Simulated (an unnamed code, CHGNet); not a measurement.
For Be₅Au (F-43m, No. 216), the machine-learned potential CHGNet 0.3.0 (trained on PBE and PBE+U data) gives:

```
Property                                Result
------------------------------  --------------
equilibrium lattice constant a         6.137 Å
enthalpy of formation           -0.061 eV/atom
```

### Question
What does HSE06 (unnamed code, plane waves, PAW) give for the same quantities?

### Answer

- lattice constant a: 6.089 Å (decreases by 0.8 %)
- formation enthalpy: -0.097 eV/atom (moves by -0.036 eV/atom)

Changes are worked out from the printed values.

Unless a cell is named, each level is at its own relaxed cell (CHGNet 0.3.0 9.63, HSE06 9.41 Å³/atom).

Levels without +SOC leave out spin–orbit coupling, which shifts energies and cells of such heavy elements.

Caveats: CHGNet 0.3.0 was trained on energies with corrections fitted to measured formation enthalpies, but these corrections don't apply to Be, Au or their intermetallics. The unnamed code's density-functional and Hartree–Fock values are scalar-relativistic unless marked +SOC, with PAW data made under PBE.
